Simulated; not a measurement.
**Unnamed-code run on RuSi (R3, 8 atoms in the cell): self-consistent single point**

Computed with PBEsol, default PAW files made with PBE (plane waves; the unnamed code).

Input:

Unnamed-code input:
```yaml
# RuSi
crystal:
  lattice:
    - [4.685900, 0.000000, 0.000000]
    - [0.000000, 4.685900, 0.000000]
    - [0.000000, 0.000000, 4.685900]
  atoms:
    - { symbol: Si, position: [0.162000, 0.338000, 0.662000] }
    - { symbol: Si, position: [0.662000, 0.162000, 0.338000] }
    - { symbol: Si, position: [0.844161, 0.844161, 0.844161] }
    - { symbol: Si, position: [0.338000, 0.662000, 0.162000] }
    - { symbol: Ru, position: [0.872000, 0.628000, 0.372000] }
    - { symbol: Ru, position: [0.372000, 0.872000, 0.628000] }
    - { symbol: Ru, position: [0.128000, 0.128000, 0.128000] }
    - { symbol: Ru, position: [0.628000, 0.372000, 0.872000] }
basis:
  ecutwfc: 420.0 eV
kpoints:
  mp_grid: { grid: [4, 4, 4] }
hamiltonian:
  xc: pbesol
  pseudopotentials: { kind: paw }
scf:
  occupations: { method: fermi_dirac, width: 0.01 eV }
output:
  forces: true
  eigenvalues: true
  stress: true
```

Output, abridged:

```
WARN dft: RAYON_NUM_THREADS=1 ignored (pool sized by the plan → 1); use --threads N
Pseudopotentials: kind: paw
Pseudopotential: Si, paw, valence charge 4
Pseudopotential: Ru, paw, valence charge 16
Crystal: 8 atoms, lattice volume = 102.891 Å³
Basis set: ecut = 420 eV, 2007 PW (Γ), exchange–correlation on 64×64×64 points (8 copies of the dense FFT grid, shifted against one another)
Bands: 48, of which v1, the nominal top of the filled ones, is band 40 counted from 1 (39 counted from 0)
Symmetry: 3 space group operations
Space group: R3 (ITA 146), of the structure as read, at distance tolerance 4.7e-5 Å
k-points: 14 of 64 (time reversal used)
PAW frozen core: Si, regenerated for the run's functional, and the local potential with it
PAW frozen core: Ru, regenerated for the run's functional, and the local potential with it
Initial density: superposition of atomic densities (neutral atoms: chi_scale 0, normalization atom), corrected by the library's trained network
Initial wavefunctions: pseudopotential atomic-orbital guess
Eigensolver: davidson
Functional: x = pbesol(κ = 0.804, μ = 0.12345679012345678), c = pbesol(β = 0.046)
SCF iter   1: F=—  HF=-25757.615537 eV  |F-HF|=—  |Δ(HF+E_count)|=         —  Δρ=1.23e-2  dr2=1.05e-1  ethr=1.77e-3  ⟨swp⟩=6.4  Hψ=2522  notcnv=0
all-band conjugate gradients solve this SCF's bands
preconditioner: auto → Resta (q_TF=auto, 2.616 Å⁻¹)
SCF iter   2: F=—  HF=-25757.594108 eV  |F-HF|=—  |Δ(HF+E_count)|=   2.14e-2  Δρ=5.60e-3  dr2=1.89e-2  ethr=1.31e-4  ⟨swp⟩=2.1  Hψ=911  notcnv=0  defer=33
SCF iter   3: F=—  HF=-25757.590105 eV  |F-HF|=—  |Δ(HF+E_count)|=   4.00e-3  Δρ=8.96e-4  dr2=5.18e-4  ethr=2.36e-5  ⟨swp⟩=2.1  Hψ=988  notcnv=0  defer=33
SCF iter   4: F=—  HF=-25757.590057 eV  |F-HF|=—  |Δ(HF+E_count)|=   4.85e-5  Δρ=1.29e-4  dr2=1.79e-5  ethr=6.47e-7  ⟨swp⟩=2.1  Hψ=1131  notcnv=0  defer=33
SCF iter   5: F=—  HF=-25757.590208 eV  |F-HF|=—  |Δ(HF+E_count)|=   1.51e-4  Δρ=2.88e-5  dr2=6.45e-7  ethr=2.23e-8  ⟨swp⟩=2.1  Hψ=1076  notcnv=0  defer=33
SCF iter   6: F=-25757.590208 eV  HF=-25757.590208 eV  |F-HF|=2.44e-8  |Δ(HF+E_count)|=   1.44e-7  Δρ=7.75e-6  dr2=5.01e-8  ethr=1.25e-10  ⟨swp⟩=9.1  Hψ=2854  notcnv=0
SCF 1 converged in 6 iterations: F = -25757.590208 eV  dr2 = 5.01e-8
SCF converged after 6 iterations
Free energy (F): -25757.590208 eV
Harris-Foulkes:  -25757.590208 eV  (|F-HF|=2.44e-8)
Internal energy: -25757.590205 eV  (E = F + TS)
E sigma→0 (E₀):  -25757.590206 eV
Entropy (-TS):   -0.000002 eV (-0.000 meV/atom)
Fermi energy:    18.481325 eV
--- Per-component energies (eV) ---
  E_band       = -343.069004
  E_kinetic    = 2248.367559
  E_local      = -6955.611694  (includes V_loc(G=0)·N_el)
  E_nonlocal   = 1482.221074
  E_hartree    = 2471.782587
  E_xc         = -989.450215
  E_vxc        = -1159.059421  (∫ρ·V_xc dr)
  E_paw        = -15595.685668  (= ΣΔE_a)
  E_vpaw       = -902.535610  (= ΣTr[D̂ρ^β])
  E_aug_tail   = -0.000698  (compensation charges beyond the density's cutoff)
  E_ewald      = -8420.352576
  E_core_change = 1.139427  (= ΣΔE_core)
  E_smearing   = -0.000002  (= −TS)
  E_closure    = -0.000000  (closes the sum)
  Σ components = -25757.590208   (vs F -25757.590208, Δ=0.00e0)
--- Forces (eV/Å), atoms counted from 1 ---
  atom   1  Si     0.02680061     0.03638816     0.00433536
  atom   2  Si     0.00433536     0.02680061     0.03638816
  atom   3  Si    -0.57429751    -0.57429751    -0.57429751
  atom   4  Si     0.03638816     0.00433536     0.02680061
  atom   5  Ru    -0.16433752     0.24895366     0.01813023
  atom   6  Ru     0.01813023    -0.16433752     0.24895366
  atom   7  Ru     0.40402771     0.40402771     0.40402771
  atom   8  Ru     0.24895366     0.01813023    -0.16433752
  max |Σ_I F_I| component: 6.89e-7 eV/Å
--- Stress (GPa, compression-positive) ---
        1.600363       0.279810       0.279811
        0.279811       1.600363       0.279810
        0.279810       0.279811       1.600363
  P = ⅓ Tr σ = 1.6004 GPa (16.004 kbar)
  The stress holds the Pulay correction. Without it, at fixed plane waves, as pw.x and ABINIT print it: P = 1.5526 GPa
--- Band table (eV; the first three rows and the last of 14) ---
  k-point 0: bands = ["-54.2731", "-54.2264", "-54.2107", "-54.2107", "-24.5811", "-24.5467", "-24.5467", "-24.3677", "-24.3677", "-24.3657", "-24.3532", "-24.1959", "-24.1959", "-24.1283", "-24.1283", "-24.1232", "5.7470", "9.9262", "9.9262", [...]
  k-point 1: bands = ["-54.2678", "-54.2327", "-54.2144", "-54.2061", "-24.5952", "-24.5632", "-24.5022", "-24.4057", "-24.3944", "-24.3744", "-24.2927", "-24.1926", "-24.1755", "-24.1453", "-24.1376", "-24.1232", "6.1948", "8.8522", "10.0182", [...]
  k-point 2: bands = ["-54.2589", "-54.2430", "-54.2138", "-54.2052", "-24.5994", "-24.5745", "-24.4530", "-24.4377", "-24.4040", "-24.4015", "-24.2275", "-24.2147", "-24.1658", "-24.1495", "-24.1436", "-24.1325", "7.3738", "7.4175", "10.3125", [...]
  k-point 13: bands = ["-54.2485", "-54.2241", "-54.2241", "-54.2241", "-24.5646", "-24.5316", "-24.5316", "-24.5245", "-24.3198", "-24.3192", "-24.3192", "-24.3068", "-24.1312", "-24.1312", "-24.1148", "-24.1148", "9.1994", "9.2639", "9.2639", [...]
```

The run converged in 6 iterations.

The starting cell has typed, rounded lattice constants, without a prior relaxation at this level. Its lattice was rescaled by up to half a per cent. One atom was moved a little off its site on purpose. Spin polarisation is off. The unnamed code's pressure includes its estimate of the finite-basis (Pulay) stress.
